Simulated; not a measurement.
**tetragonal ZrO2 (1 0 1) on beta Ga2O3 (-2 0 1) (film strained to the substrate, started from cuts of the bulks and a machine-learned relaxation; close to metallic at this level, with a gap by band count of only 0.006 eV on the mesh; slabs Ga36O54 and Zr18O42, which can lie off the formulas)**

A periodic stack without vacuum, tetragonal ZrO2 (1 0 1) on beta Ga2O3 (-2 0 1) (film strained to the substrate, started from cuts of the bulks and a machine-learned relaxation; close to metallic at this level, with a gap by band count of only 0.006 eV on the mesh, far below the smearing width; slabs Ga36O54 and Zr18O42, which can lie off the formulas): substrate slab Ga36O54, film Zr18O42, surface cells [[-6, -3], [-1, -1]] and [[2, 1], [-1, 1]], film strained by -4.4 and +4.0 %, outermost planes Ga/Ga and O/O as cut, which need not be the usual terminations. The film as cut holds more oxygen than ZrO2, and the states around the Fermi level are almost wholly on oxygen, so the nearly vanishing gap belongs to this oxygen-rich stack and says nothing of a stoichiometric one.

The start was prepared with a machine-learned potential, and the result is one local minimum, with the in-plane cell held and forces under 0.04 eV/Å; the film can end far from its bulk form.

Method: PBE (plane waves to 420 eV, PAW). No spin–orbit coupling; the runs are not spin-polarised; PBE gaps are too small against experiment. Its k-point mesh 3×3×1, Fermi–Dirac width 0.05 eV.

interface area: 69.2 Å²
period: 26.37 Å
heights between the nearest atoms of the two slabs at the two interfaces: 1.30 and 1.75 Å
Ga–O contacts across the interfaces within 1.22 times the sum of covalent radii: 5, mean 2.03 Å
Ga–Zr contacts across the interfaces within 1.22 times the sum of covalent radii: 2, mean 3.53 Å

```xyz
150
Lattice="9.2503 0.0003 -0.0104 1.5416 7.4824 0.0991 -0.0280 0.3663 26.3769" Properties=species:S:1:pos:R:3 pbc="T T T"
Ga     3.0040     6.4002     4.5640
Ga     9.1674     6.5185     4.4502
Ga     6.0924     6.4944     4.4628
Ga     9.1994     6.5051     0.6812
Ga     6.0685     6.5900     0.9164
Ga     2.9798     6.7323     1.6621
Ga     9.0788     1.5222     2.3777
Ga     6.0919     1.4699     2.4036
Ga     3.0532     1.5232     2.3998
Ga     1.4384     4.0888     2.6146
Ga     7.6214     4.1461     2.5732
Ga     4.5592     4.0926     2.5998
Ga     3.0119     3.0093     9.2044
Ga     9.1708     2.9875     9.1850
Ga     6.0919     2.9898     9.1963
Ga     9.1708     3.0388     5.5478
Ga     6.0874     3.0305     5.5334
Ga     3.0009     3.0087     5.5670
Ga     1.4581     5.3800     7.4607
Ga     7.6301     5.3872     7.4244
Ga     4.5570     5.3661     7.4352
Ga     1.4557     0.6524     7.3285
Ga     7.6304     0.6376     7.2993
Ga     4.5571     0.6429     7.2979
Ga     4.5743     6.7784    13.3251
Ga     1.3460     6.8932    14.1244
Ga     7.7206     7.0665    14.1371
Ga     1.4687     7.0008    10.3895
Ga     7.6358     6.9906    10.3700
Ga     4.5627     7.1057    10.3222
Ga     1.4578     1.8930    12.1775
Ga     7.6576     1.8635    12.1696
Ga     4.5655     1.9600    12.1424
Ga     2.9436     4.5327    12.3601
Ga     9.1638     4.5316    12.2139
Ga     6.1755     4.5226    12.3682
O      1.4659     0.3514     3.2338
O      7.6146     0.6491     3.4496
O      4.5501     0.5603     3.3519
O      9.1753     4.9265     1.6555
O      6.0720     4.9258     1.6385
O      2.9958     4.9157     1.7262
O      1.4452     2.3979     1.6774
O      7.5883     2.4727     1.6175
O      4.5620     2.4406     1.6187
O      9.1737     3.1452     3.6861
O      6.0790     3.1750     3.6798
O      2.9898     3.1060     3.7097
O      1.4282     7.5288     1.1063
O      7.6505     7.5436     0.9875
O      4.5136     7.5504     1.0392
O      1.4494     5.5870     3.9545
O      7.6337     5.6089     3.9206
O      4.5527     5.5795     3.9467
O      3.0204     4.7198     8.4774
O      9.1683     4.7006     8.4486
O      6.0850     4.7061     8.4589
O      9.1818     1.3163     6.2691
O      6.0876     1.3184     6.2700
O      2.9948     1.2895     6.2745
O      3.0074     6.3641     6.4199
O      9.1754     6.3777     6.3659
O      6.0848     6.3716     6.3688
O      1.4679     7.1383     8.4728
O      7.6290     7.1331     8.4540
O      4.5549     7.1326     8.4545
O      1.4690     3.8799     6.1843
O      7.6262     3.8825     6.1617
O      4.5412     3.8696     6.1706
O      1.4750     2.1559     8.5765
O      7.6288     2.1442     8.5600
O      4.5436     2.1466     8.5648
O      3.0294     1.1131    13.0673
O      9.2042     1.0375    13.0650
O      6.0841     1.1444    13.0667
O      1.5004     5.3484    11.2136
O      7.5893     5.3234    11.1705
O      4.5634     5.7109    11.6017
O      3.0389     2.8974    11.0595
O      9.1741     2.8316    11.0378
O      6.0698     2.8912    11.0526
O      1.4333     3.5818    13.0938
O      7.6747     3.5593    13.0923
O      4.5555     3.6604    13.0904
O      1.4617     0.4500    10.7929
O      7.6309     0.4085    10.7974
O      4.5767     0.4494    10.7996
O      2.9621     6.0119    13.8112
O      9.1012     6.0111    13.4508
O      6.1825     6.0084    13.8312
Zr     2.0940     1.3652    17.5489
Zr     5.9136     6.2790    17.6886
Zr     8.4808     3.5127    17.6446
Zr     9.4251     7.5844    17.4327
Zr     2.4321     4.9049    17.5787
Zr     5.1277     2.8731    17.7019
O      9.3678     1.7884    16.9908
O      4.2601     7.1499    16.8220
O      6.6561     4.3755    17.0764
O      1.4425     5.1843    15.7964
O      5.2651     1.5296    15.9220
O      7.8085     0.1225    15.3471
O      1.8338     6.7686    18.2806
O      4.3991     4.8285    18.1580
O      7.0210     1.9245    18.0447
O      3.1747     2.9773    16.8346
O      5.3440     0.1789    15.9482
O      9.5391     5.2370    16.7155
Zr     2.0415     7.0442    20.6142
Zr     4.6669     4.7907    20.6997
Zr     7.1908     2.1367    20.5342
Zr     7.8237     6.3083    20.5980
Zr     1.1283     3.6294    20.6767
Zr     3.6451     0.9311    20.5634
O      7.9455     0.3213    20.0087
O      2.6899     5.1420    20.1700
O      5.4379     3.1422    19.8200
O      1.3148     3.5361    18.5817
O      4.0853     1.1791    18.4831
O      7.9271     6.4757    18.4186
O      9.6400     5.4466    21.2046
O      3.0108     2.7456    21.2775
O      5.6204     0.7171    20.7192
O      1.7181     0.9935    19.5732
O      5.7487     6.2936    19.7521
O      8.2801     3.7402    19.6413
Zr     9.7143     5.6871    23.5668
Zr     3.2421     2.8267    23.4731
Zr     6.1421     0.7451    24.1334
Zr     6.2821     4.1097    23.5768
Zr     9.0829     2.2769    23.5219
Zr     3.8566     7.0944    23.5756
O      8.1945     6.8879    22.7911
O      1.3761     3.8152    22.9935
O      3.9446     0.8923    22.9367
O      9.2252     2.1138    21.4569
O      4.0514     6.8966    21.5452
O      6.6250     4.8898    21.6737
O      8.2789     4.1567    23.9687
O      1.6980     1.4479    24.1386
O      5.4644     5.9687    24.5141
O      1.8580     7.1169    22.7852
O      4.3180     4.5209    22.7429
O      6.8675     2.2796    22.5667
O      7.8146     1.5513    24.8131
O      2.5355     5.5837    24.7437
O      5.1185     2.6673    24.4628
O      9.0322     6.5344    25.2261
O      2.9846     4.3658    25.1503
O      4.7066    -0.5696    25.2120
```
